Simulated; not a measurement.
# Band edges of zincblende InP (F-43m) under biaxial stress in the (001) plane

Cell and atoms are relaxed with PBEsol to each stress (compression positive); bands and masses by PBE with spin-orbit coupling, rigid bands (plane waves, PAW). Strains are changes of length against the unloaded cell.

```xyz
2
Lattice="0.0000 2.9390 2.9390 2.9390 0.0000 2.9390 2.9390 2.9390 0.0000" Properties=species:S:1:pos:R:3 pbc="T T T"
In     0.0000     0.0000     0.0000
P      1.4695     1.4695     1.4695
```

```csv
stress (GPa),strain [001] (%),strain [100] (%),gap (eV),mₑ* [001],mₑ* [100],mₕ* [001],mₕ* [100]
-2.00,-2.77,2.44,0.398,0.046,0.060,0.148,0.47
-1.00,-1.30,1.17,0.530,0.056,0.062,0.31,0.50
0,0,0,0.641,0.064,0.064,0.57,0.57
1.00,1.20,-1.08,0.656,0.072,0.066,0.60,0.44
2.00,2.30,-2.10,0.667,0.078,0.067,0.53,0.38
3.00,3.35,-3.07,0.670,0.084,0.068,0.50,0.35
```

[001] is the normal of the loaded plane; [010] strains as [100]. Masses are conductivity masses at 300 K in electron masses.

### Question
From the two loads next to zero, find the biaxial modulus and the ratio of out-of-plane to in-plane strain.

### Answer
Between -1.00 and 1.00 GPa the strain along [100] changes by -2.25 % and that along [001] by 2.50 %. The modulus is 2.00/0.0225 = 89 GPa and the ratio of the strains 1.11 (PBEsol, atoms relaxed). For a cubic (001) plane the ratio is 2C₁₂/C₁₁ and the modulus C₁₁ + C₁₂ − 2C₁₂²/C₁₁, which gives C₁₁ ≈ 95 GPa and C₁₂ ≈ 53 GPa.

### Question
Is the response still linear at the largest tension?

### Answer
The modulus predicts 2.25 % at -2.00 GPa; the table has 2.44 %, so the crystal is softer there.

### Question
How fast does the gap move on either side of zero load?

### Answer
Under tension, (0.530 − 0.641) eV over -1.00 GPa = 111 meV/GPa, or about -9.5 eV per unit strain; under compression, (0.670 − 0.641) eV over 3.00 GPa = 10 meV/GPa, or about -0.9 eV per unit strain. The two slopes part by 101 meV/GPa; gaps are resolved to about 0.01 eV, which allows 13 meV/GPa, so they differ.

### Question
Take the carrier density and the relaxation time as fixed, so that ρ ∝ m*. What gauge factor (Δρ/ρ)/ε follows for current along [100] at the loads next to zero?

### Answer
holes at -1.00 GPa: (0.50/0.57 − 1)/0.0117 ≈ -10; holes at 1.00 GPa: (0.44/0.57 − 1)/-0.0108 ≈ 21. These are means over a finite load; the small-strain gauge factor differs, most where the load has already emptied the upper valleys or bands. Carriers and loads whose mass moves by under 12 % aren't resolved and aren't listed. The change of shape, which adds a term of order 1 to 2, and that of the scattering between valleys or bands are left out.

Masses are those of dilute carriers in rigid bands with one relaxation time, without polarons. Third decimals of gaps are kept for the arithmetic. Every relaxation keeps the zincblende phase (space group I-4m2 under this load), so a transition, a distortion that breaks the symmetry or fracture can't show.
